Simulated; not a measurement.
Model: C(100) 2x1 dimer surface, 2 rows of 3 dimers, 6 layers, bottom layer H-capped and fixed, every top atom capped by H; cell 10.1 x 7.5 Å; about 4 Å thick over the host's atoms, 24 atoms held. Method: PBE-D3(BJ) (plane waves to 420 eV, PAW). k mesh 1 x 2 x 1. The slab states were run without spin polarisation. Results hold for this slab, coverage and mesh. Energies are static: no zero-point or thermal part. Each state was relaxed from one prepared geometry.

One SiH2 a cell is brought to C(100)-2x1:H. Relaxed result near the molecule:

```
atom     x (Å)  y (Å)  z (Å)
------  ------  -----  -----
H(15)   10.697  0.632  7.372
H(31)   10.704  3.144  7.373
H(62)    8.160  0.635  7.372
H(63)    5.675  0.631  7.374
C(65)    7.728  3.143  6.324
H(78)    8.205  3.178  7.358
H(79)    5.685  3.145  7.377
H(94)    8.161  5.649  7.372
Si(b0)   8.346  3.176  9.263
H(b1)    9.220  1.923  9.059
H(b2)    7.071  2.318  9.315
```

Problem. What is the adsorption energy against the free SiH2 and the slab before, and how much of it is dispersion?

Solution. -0.60 eV (negative: bound); the D3 term gives -0.31 eV of it. Its closest contacts to the rest of the cell: Si(b0)...H(78) 1.91 Å, H(b1)...H(78) 2.34 Å, H(b1)...H(62) 2.37 Å.
